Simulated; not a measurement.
Rutile ZnF2, treated with PBEsol (PAW).

Numerical settings: plane-wave cutoff 500 eV, 8×8×10 k mesh (along the axes of the cell as run), gaussian smearing 0.02 eV, scalar-relativistic PAW data made under PBE.

Cell (relaxed at this level):

Space group P4₂/mnm (No. 136); a = 4.718 Å, b = 4.718 Å, c = 3.128 Å, α = 90.00°, β = 90.00°, γ = 90.00°

```json
[
 {"atom": "Zn", "site": "2a", "symmetry": "m.mm", "x": "0.0000", "y": "0.0000", "z": "0.0000"},
 {"atom": "F", "site": "4f", "symmetry": "m.2m", "x": "0.3039", "y": "0.3039", "z": "0.0000"}
]
```

Task: Give the computed band gap.

Result: 
* **band gap**: 3.46 eV (on the SCF k mesh)

Measured, for comparison: band gap 7.5 ± 0.5 eV (temperature not stated, midpoint of the printed range; as tabulated in Kurzydłowski et al. (2020), arXiv:1912.01850). Computed (rounded) less measured: band gap not scored (a reference that its source doubts or gives as a wide range).

The computed numbers hold no vibrational or temperature effects.

Computing time: around 90 core-seconds (rough).
